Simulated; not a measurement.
Start of a relaxation of (MgS)2/(ZnS)4 zinc blende (111) superlattice on MgS (MgS held in this type, which need not be the stable form):

```xyz
12
Lattice="4.0292 0.0000 0.0000 -2.0146 3.4894 0.0000 0.0000 0.0000 18.7577" Properties=species:S:1:pos:R:3 pbc="T T T"
Mg     0.0000     0.0000     0.0000
S      0.0000     0.0000     2.4674
Mg     0.0000     2.3262     3.2898
S      0.0000     2.3262     5.7572
Zn     2.0146     1.1631     6.5183
S      2.0146     1.1631     8.8017
Zn     0.0000     0.0000     9.5628
S      0.0000     0.0000    11.8462
Zn     0.0000     2.3262    12.6073
S      0.0000     2.3262    14.8907
Zn     2.0146     1.1631    15.6518
S      2.0146     1.1631    17.9352
```

Computed with PBE (plane waves to 420 eV, PAW). Spin–orbit coupling is left out. Its k-point mesh 9×9×2, Fermi–Dirac width 0.01 eV.

Held fixed: cell quantities a, b, angles; free forces relaxed under 0.02 eV/Å.

Problem. What does it relax into, and how much energy is released?

Solution. The energy falls by 0.070 eV, and the end has space group P3m1, which the start had and the run cannot lower.

```xyz
12
Lattice="4.0292 0.0000 0.0000 -2.0146 3.4894 0.0000 0.0000 0.0000 18.8158" Properties=species:S:1:pos:R:3 pbc="T T T"
Mg     0.0000     0.0000     0.0221
S      0.0000     0.0000     2.4871
Mg     0.0000     2.3262     3.3092
S      0.0000     2.3262     5.7778
Zn     2.0146     1.1631     6.4870
S      2.0146     1.1631     8.8460
Zn     0.0000     0.0000     9.5447
S      0.0000     0.0000    11.9071
Zn     0.0000     2.3262    12.6073
S      0.0000     2.3262    14.9690
Zn     2.0146     1.1631    15.6751
S      2.0146     1.1631    18.0348
```
